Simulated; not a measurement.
# Worked sum: formation energy of the neutral V_P in AlP (zinc blende, F-43m)

Subject: the formation energy of the neutral V_P in AlP (zinc blende, F-43m). Reaction: 32 AlP (zinc blende) → cell A + P (black phosphorus).

A: a supercell of 64 sites of AlP (zinc blende, F-43m) with one empty P site amid 4 Al; an odd number of electrons; spin state with PBE: net moment 0.5 μB a cell. This fractional moment is an artefact of partly filled levels in the periodic, smeared calculation: an isolated vacancy with one unpaired electron would have 1 μB, so the energy is that of a partly quenched spin state.

Setting: static, neutral cells (PAW) whose structures rest at the PBE+D3(BJ) level. The program runs with its default PAW set. Other levels take these structures. The lattices are those relaxed with PBE+D3(BJ), so at other levels the solids can be strained. Larger cells are relaxed from a start prepared with the learned potential CHGNet till forces fall under 0.03 eV/Å, which some starts already meet. The PAW files were made for PBE and serve at the other functionals too. Space groups of crystals are read within 0.01 Å. No search over spin orders was made beyond those shown. Mesh and cell size may move defect energies by 0.1 eV or more. The value holds for the reservoirs listed; other chemical potentials shift it.

Total energies of the cells in eV, at zero smearing width. They compare only within one column; the weights balance every element.

```
cell                  atoms  weight     r2SCAN+D4
--------------------  -----  ------  ------------
A: AlP:V_P               63      +1  -40877.40611
P (black phosphorus)      4    +1/4   -3037.10579
AlP (zinc blende)        64      −1  -41641.61994
```

r2SCAN+D4: (-40877.40611) + 1/4 × (-3037.10579) − (-41641.61994) = 4.937 eV.

What follows from the r2SCAN+D4 value: The value above is the P-rich limit, with P (black phosphorus) as reservoir. The host forms with -0.75 eV/atom at this level, so before it gives way to its other element Δμ(P) can go down to -0.75 × 2 = -1.50 eV (other compounds may narrow the range). The defect releases 1 P, so the P-poor limit is 4.94 + 1 × (-1.50) = 3.44 eV.

With the reservoirs of the reaction as written, and without entropy terms or charged states, the share of sites that hold the defect in equilibrium is exp(−4.94 eV/k_BT) = 1.3×10^-25 at 1000 K.
